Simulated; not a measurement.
**In-slab (1×1) on GaN-ML (1×1), started at parallel, no shift (facing atoms over hollows or bridges; GaN-ML a predicted or substrate-bound sheet, here free; layers strained to one cell); the local minimum reached from a spacing of 3.1 Å, and another start can end elsewhere**

Level of theory: PBE+D3(BJ) (plane waves to 420 eV, PAW). Scalar-relativistic, without spin–orbit coupling. Its k-point mesh 15×15×1, Fermi–Dirac width 0.05 eV. A dipole correction is on.

gap between facing atomic planes: 3.35 Å
step of the vacuum level across the stack (top less bottom): -0.08 eV
in-plane strain of In-slab against the same thin slab relaxed alone: -3.1 %
interaction energy of the frozen layers: -25.6 meV/Å²
interaction energy without the D3 term at this geometry: -2.1 meV/Å²
work functions of the lower and upper faces: 3.90 and 3.82 eV
electron and hole barriers of GaN-ML, by shifting the isolated sheet's edges rigidly with the potential inside it: 0.60 and 1.58 eV
work function of the free In-slab face: 3.85 eV
electron barrier by the Schottky–Mott rule, from the layers frozen as in the stack: 0.85 eV

```
CELL_PARAMETERS angstrom
      3.20705     0.00000     0.00000
     -1.60352     2.77738     0.00000
      0.00000     0.00000    29.24100
ATOMIC_POSITIONS crystal
  Ga 0.33333 0.66667 0.29856
  N  0.66667 0.33333 0.29716
  In 0.00000 0.00000 0.41325
  In 0.33333 0.66667 0.51089
  In 0.66667 0.33333 0.60530
  In 0.00000 0.00000 0.70242
```
